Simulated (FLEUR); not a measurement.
FLEUR run on Li3Rh (Fm-3m, 4 atoms in the cell): self-consistent single point.

Method of the run: FLEUR with PBEsol, all-electron FLAPW (FLEUR), scalar-relativistic valence with spin-orbit coupling in second variation.

```
Li3Rh
1.0
    0.00000     2.98141     2.98141
    2.98141     0.00000     2.98141
    2.98141     2.98141     0.00000
Li Rh
3 1
Direct
  0.25000   0.25000   0.25000
  0.75000   0.75000   0.75000
  0.50000   0.50000   0.50000
  0.00000   0.00000   0.00000
```

Reference input (self-consistent single point, DFT, PBEsol, all-electron FLAPW (FLEUR), scalar-relativistic valence): Kmax = 3.6 1/bohr; GmaxXC = 10.8 1/bohr; xcFunctional = PBEs; jspins = 1; l_soc = F; mode = hist; fermiSmearingEnergy = 0.00367493 Htr; mesh (inpgen div1-3) = 5 5 5; inpgen gamma flag = false; Gmax = 10.8 1/bohr; numbands = 0; maxIterBroyd = 25. This run's input differs from it in these lines:

```diff
@@ -18,2 +18,3 @@
 &kpt div1=5 div2=5 div3=5 /
+&soc 0.0 0.0 /
 &end /
@@ -31,5 +32,5 @@
       <magnetism jspins="1"/>
-      <soc l_soc="F" theta="0.0" phi="0.0" spav="F"/>
+      <soc l_soc="T" theta="0.0" phi="0.0" spav="F"/>
       <expertModes spex="0" secvar="F"/>
-      <geometryOptimization l_f="T" forcealpha="1.0" forcemix="BFGS" epsdisp="0.00001" epsforce="0.00001"/>
+      <geometryOptimization l_f="F" forcealpha="1.0" forcemix="BFGS" epsdisp="0.00001" epsforce="0.00001"/>
       <ldaU l_linMix="F" mixParam="0.05" spinf="1.0"/>
```

The program printed (abridged):

```
 Iteration:     1   Distance:       9.01887308 me/bohr^3
 Iteration:     2   Distance:       6.40587362 me/bohr^3
 Iteration:     3   Distance:       2.42345790 me/bohr^3
 Iteration:     4   Distance:       1.57978448 me/bohr^3
 Iteration:     5   Distance:       1.24668811 me/bohr^3
   [... 51 lines left out ...]
 Iteration:    57   Distance:       0.00003581 me/bohr^3
 Iteration:    58   Distance:       0.00015887 me/bohr^3
 Iteration:    59   Distance:       0.00017737 me/bohr^3
 Iteration:    60   Distance:       0.00005129 me/bohr^3
 Run finished successfully
 Stop message:
   all done

[file out, last iteration]
             iter=     60
[...]
          total density-effective poten   -7.8771531125E+03
          total charge density-energy d   -1.4205539390E+02
 Updated energy parameters for spin:           1
[...]
 fermi energy and band-weighting factors:
   [... 5 lines left out ...]

[...]
FERMIE:
   [... lines left out ...]
          first approx. to ef    (T=0)  :   0.132070 htr   (energy of the highest occ. eigenvalue)
FERHIS:  Fermi-Energy by histogram:
          bandgap                     :   0.022512 htr
          charge neutrality (T=0)     :   0.000000    (zero if the highest occ. eigenvalue is "entirely" occupied)
     EF_NEWTON:  Adjust Fermi-Energy by Newton-Method.
 Direct bandgap for spin            1 :    2.5252033603580526E-002  Htr
   [... lines left out ...]
 ---->    free energy=                     -4805.2842594949 htr
      extrapolation for T->0
 ---->    total electron energy=           -4805.2838201235 htr
 ***** TOTAL FORCES ON ATOMS *****
 TOTAL FORCE FOR ATOM TYPE=  1  X=  2.817   Y=  2.817   Z=  2.817
                       FX_TOT= 0.000000 FY_TOT= 0.000000 FZ_TOT= 0.000000
 TOTAL FORCE FOR ATOM TYPE=  2  X=  5.634   Y=  5.634   Z=  5.634
                       FX_TOT= 0.000000 FY_TOT= 0.000000 FZ_TOT= 0.000000
 TOTAL FORCE FOR ATOM TYPE=  3  X=  0.000   Y=  0.000   Z=  0.000
                       FX_TOT= 0.000000 FY_TOT= 0.000000 FZ_TOT= 0.000000
No new postions, force convergence required= 0.00001; max force distance= 0.00000
---->    distance of charge densities for spin  1                 it=   60:     0.000051 me/bohr**3
GENERALIZED ANDERSON MIXING: alpha=   0.05000 History-length=11
     ******* it= 60  is completed********
```

The run ended unconverged after 60 iterations: the density distance kept fluctuating above the threshold of 0.00001 me/bohr^3. The printed band gaps are taken only over the points of the coarse 5 × 5 × 5 mesh. Between them the gap can be smaller or closed, so they don't show that the compound is a semiconductor.

The starting cell comes from a database of computed structures (which also holds hypothetical and non-ambient phases and stackings), without a prior relaxation at this level. Values depend on the basis (sphere radii, cutoffs, local orbitals), which need not be converged.

Cost on one core of a shared machine: roughly 70 s.
